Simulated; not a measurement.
Base system: Cu3N (space group Pm-3m, No. 221).

```
CELL_PARAMETERS angstrom
      3.82697     0.00000     0.00000
      0.00000     3.82697     0.00000
      0.00000     0.00000     3.82697
ATOMIC_POSITIONS crystal
  N  0.00000 0.00000 0.00000
  Cu 0.50000 0.00000 0.00000
  Cu 0.00000 0.00000 0.50000
  Cu 0.00000 0.50000 0.00000
```

Cartesian axes are those of the cell as printed.

Level of theory: plane-wave PAW DFT at the PBE level (unnamed code 420 eV), no spin-orbit coupling.

Strains are applied to the cell and any free atomic positions relax; under biaxial strain the out-of-plane vector relaxes too.

One change was made to it. Results:

```json
[
 {"quantity": "pressure (mean of the normal stresses, compression positive)", "base": "-0.01 GPa", "after": "-0.01 GPa"},
 {"quantity": "valley order (the lowest conduction-band minima on the path, energy above the VBM, named in the base's zone)", "base": "M along ⟨110⟩ 0.22 eV; Γ 0.97 eV; X along ⟨100⟩ 1.52 eV", "after": "M along [011] 0.19 eV; M along [110] 0.19 eV; Γ 0.94 eV"}
]
```

Question: Which change produced these results?
A. isotropic strain +4.94 %
B. isotropic strain +1.54 %
C. biaxial strain +4.94 %, plane normal [001], relaxed out of plane
D. tensor shear ε_xy = −0.59 %
E. isotropic strain +2.85 %

Answer: D, tensor shear ε_xy = −0.59 %. For comparison, the valley order in the other runs: isotropic strain +2.85 % gives M along ⟨110⟩ 0.49 eV; Γ 0.75 eV; X along ⟨100⟩ 1.30 eV; isotropic strain +1.54 % gives M along ⟨110⟩ 0.37 eV; Γ 0.85 eV; X along ⟨100⟩ 1.40 eV; isotropic strain +4.94 % gives Γ 0.60 eV; M along ⟨110⟩ 0.67 eV; X along ⟨100⟩ 1.15 eV; biaxial strain +4.94 %, plane normal [001], relaxed out of plane gives M along [110] 0.41 eV; M along [011] 0.45 eV; Γ 0.75 eV; X along [001] 1.10 eV.

The levels and masses belong to the bands next to the band gap. No phonon test of stability was made. The final runs are not spin-polarised.
